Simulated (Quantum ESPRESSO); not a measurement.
**Worked example: self-consistent single point of NaPt2 (Fd-3m, 6 atoms in the cell) in Quantum ESPRESSO**

Method: LDA (PZ), GBRV 1.5 ultrasoft (LDA) pseudopotentials (plane waves; Quantum ESPRESSO 7.5).

This input was run:

```fortran
&control
    calculation = 'scf',
    prefix = 'NaPt2',
    outdir = './tmp',
    pseudo_dir = './',
    tprnfor = .true.,
    tstress = .true.,
/
&system
    ibrav = 2,
    celldm(1) = 14.1818276475,
    nat = 6,
    ntyp = 2,
    ecutwfc = 40,
    ecutrho = 320,
    occupations = 'smearing',
    smearing = 'fd',
    degauss = 0.0073499,
/
&electrons
    conv_thr = 1.0e-11,
    mixing_beta = 0.4,
/
ATOMIC_SPECIES
Na    22.9898  na_lda_v1.5.uspp.F.UPF
Pt   195.0840  pt_lda_v1.4.uspp.F.UPF
ATOMIC_POSITIONS alat
Na   -0.5000000000    0.5000000000    0.5000000000
Na   -0.7500000000    0.7500000000    0.7500000000
Pt   -0.1250000000    0.1250000000    0.1250000000
Pt   -0.3750000000    0.1250000000    0.3750000000
Pt   -0.3750000000    0.3750000000    0.1250000000
Pt   -0.1250000000    0.3750000000    0.3750000000
K_POINTS automatic
8 8 8  0 0 0
```

The program printed (abridged):

```
     G-vector sticks info
     --------------------
     sticks:   dense  smooth     PW     G-vecs:    dense   smooth      PW
     Sum        2221    1111    313                69041    24309    3839

     bravais-lattice index     =            2
     lattice parameter (alat)  =      14.1818  a.u.
     unit-cell volume          =     713.0773 (a.u.)^3
     number of atoms/cell      =            6
     number of atomic types    =            2
     number of electrons       =        82.00
     number of Kohn-Sham states=           49
     kinetic-energy cutoff     =      40.0000  Ry
     charge density cutoff     =     320.0000  Ry
     scf convergence threshold =      1.0E-11
     mixing beta               =       0.4000
     number of iterations used =            8  plain     mixing
     Exchange-correlation=  SLA  PZ   NOGX NOGC
                           (   1   1   0   0   0   0   0)

     crystal axes: (cart. coord. in units of alat)
               a(1) = (  -0.500000   0.000000   0.500000 )
               a(2) = (   0.000000   0.500000   0.500000 )
               a(3) = (  -0.500000   0.500000   0.000000 )

     reciprocal axes: (cart. coord. in units 2 pi/alat)
               b(1) = ( -1.000000 -1.000000  1.000000 )
               b(2) = (  1.000000  1.000000  1.000000 )
               b(3) = ( -1.000000  1.000000 -1.000000 )

     ./na_lda_v1.5.uspp.F.UPF
     Pseudo is Ultrasoft, Zval =  9.0
     Using radial grid of  819 points,  5 beta functions with:
     Q(r) pseudized with  8 coefficients,  rinner =    1.250   1.250   1.250
                                                       1.250   1.250

     ./pt_lda_v1.4.uspp.F.UPF
     Pseudo is Ultrasoft + core correction, Zval = 16.0
     Using radial grid of  985 points,  6 beta functions with:
     Q(r) pseudized with  8 coefficients,  rinner =    1.300   1.300   1.300
                                                       1.300   1.300

     atomic species   valence    mass     pseudopotential
     Na                9.00    22.98980     Na( 1.00)
     Pt               16.00   195.08400     Pt( 1.00)

     48 Sym. Ops., with inversion, found (24 have fractional translation)

   Cartesian axes

     site n.     atom                  positions (alat units)
         1        Na     tau(   1) = (  -0.5000000   0.5000000   0.5000000  )
         2        Na     tau(   2) = (  -0.7500000   0.7500000   0.7500000  )
         3        Pt     tau(   3) = (  -0.1250000   0.1250000   0.1250000  )
         4        Pt     tau(   4) = (  -0.3750000   0.1250000   0.3750000  )
         5        Pt     tau(   5) = (  -0.3750000   0.3750000   0.1250000  )
         6        Pt     tau(   6) = (  -0.1250000   0.3750000   0.3750000  )

     number of k points=    29  Fermi-Dirac smearing, width (Ry)=  0.0073
                       cart. coord. in units 2pi/alat
        k(    1) = (   0.0000000   0.0000000   0.0000000), wk =   0.0039062
        k(    2) = (  -0.1250000   0.1250000  -0.1250000), wk =   0.0312500
        k(    3) = (  -0.2500000   0.2500000  -0.2500000), wk =   0.0312500
   [... 26 lines left out ...]

     Dense  grid:    69041 G-vectors     FFT dimensions: (  60,  60,  60)

     Smooth grid:    24309 G-vectors     FFT dimensions: (  48,  48,  48)

     Initial potential from superposition of free atoms

     starting charge      79.9889, renormalised to      82.0000

     negative rho (up, down):  7.380E-01 0.000E+00

     Self-consistent Calculation

     iteration #  1     ecut=    40.00 Ry     beta= 0.40
     Davidson diagonalization with overlap
     ethr =  1.00E-02,  avg # of iterations =  3.0

     negative rho (up, down):  6.936E-01 0.000E+00

     total energy              =   -1032.54672970 Ry
     estimated scf accuracy    <       4.33099634 Ry

     iteration #  2     ecut=    40.00 Ry     beta= 0.40
     Davidson diagonalization with overlap
     ethr =  5.28E-03,  avg # of iterations =  2.0

     negative rho (up, down):  6.924E-01 0.000E+00

     total energy              =   -1033.57329858 Ry
     estimated scf accuracy    <       0.31561468 Ry

     iteration #  3     ecut=    40.00 Ry     beta= 0.40
     Davidson diagonalization with overlap
     ethr =  3.85E-04,  avg # of iterations =  2.4

     negative rho (up, down):  6.841E-01 0.000E+00

     total energy              =   -1033.60712300 Ry
     estimated scf accuracy    <       0.02568527 Ry

   [... 9 blocks of this kind left out ...]

     iteration # 13     ecut=    40.00 Ry     beta= 0.40
     Davidson diagonalization with overlap
     ethr =  1.04E-13,  avg # of iterations =  2.0

     negative rho (up, down):  6.795E-01 0.000E+00

     total energy              =   -1033.61028027 Ry
     estimated scf accuracy    <          1.3E-11 Ry

     iteration # 14     ecut=    40.00 Ry     beta= 0.40
     Davidson diagonalization with overlap
     ethr =  1.00E-13,  avg # of iterations =  1.0

     negative rho (up, down):  6.795E-01 0.000E+00

     End of self-consistent calculation

          k = 0.0000 0.0000 0.0000 (  3071 PWs)   bands (ev):

   -39.7245 -39.2623 -39.2623 -39.2623 -38.9846 -38.9846 -38.8670 -38.8670
   -38.8670 -38.7680 -38.7680 -38.7680 -37.0995 -37.0899  -9.6429  -9.6429
    -9.6429  -9.5996  -9.5996  -9.5996   4.4864   7.5411   7.5659   7.5659
     7.5659   8.7486   8.7486   9.3137   9.3137   9.3137  12.2634  12.2634
    12.2634  12.3148  12.3148  12.3148  12.5074  12.5074  14.5090  14.5786
    14.5786  14.5786  15.3462  15.3462  15.3462  17.7151  17.7151  19.7996
    19.7996

          k =-0.1250 0.1250-0.1250 (  3044 PWs)   bands (ev):

   -39.7093 -39.2665 -39.2575 -39.2575 -38.9811 -38.9811 -38.8794 -38.8684
   -38.8684 -38.7751 -38.7751 -38.7679 -37.0992 -37.0902  -9.6435  -9.6435
    -9.6425  -9.6004  -9.5989  -9.5989   4.6302   7.6050   7.6536   7.6610
     7.6610   8.8054   8.8054   9.2998   9.3987   9.3987  11.9362  12.1650
    12.1650  12.2276  12.2276  12.3058  12.4264  12.4264  13.9175  13.9175
    13.9329  14.5787  15.1353  15.8575  15.8575  17.7224  17.7224  19.9157
    19.9157

   [... 27 blocks of this kind left out ...]

     the Fermi energy is    13.1053 ev

!    total energy              =   -1033.61028027 Ry
     estimated scf accuracy    <          5.4E-14 Ry
     smearing contrib. (-TS)   =      -0.00664446 Ry
     internal energy E=F+TS    =   -1033.60363581 Ry

     The total energy is F=E-TS. E is the sum of the following terms:
     one-electron contribution =    -343.33082157 Ry
     hartree contribution      =     218.99193983 Ry
     xc contribution           =    -255.02535657 Ry
     ewald contribution        =    -654.23939751 Ry

     convergence has been achieved in  14 iterations

     negative rho (up, down):  6.795E-01 0.000E+00

     Forces acting on atoms (cartesian axes, Ry/au):

     atom    1 type  1   force =     0.00000000    0.00000000    0.00000000
   [... zero for the other atoms too ...]

     Total force =     0.000000     Total SCF correction =     0.000000

     negative rho (up, down):  6.795E-01 0.000E+00
          total   stress  (Ry/bohr**3)                   (kbar)     P=      -58.26
  -0.00039603   0.00000000   0.00000000          -58.26        0.00        0.00
   0.00000000  -0.00039603  -0.00000000            0.00      -58.26       -0.00
   0.00000000  -0.00000000  -0.00039603            0.00       -0.00      -58.26

   JOB DONE.
```

The run converged in 14 iterations.

The starting cell comes from a database of computed structures (which also holds hypothetical and non-ambient phases and stackings), without a prior relaxation at this level. Spin polarisation is off. With a pressure of about -6 GPa the cell is away from its equilibrium volume at this level.

Cost on one core of a shared machine: roughly 90 s.
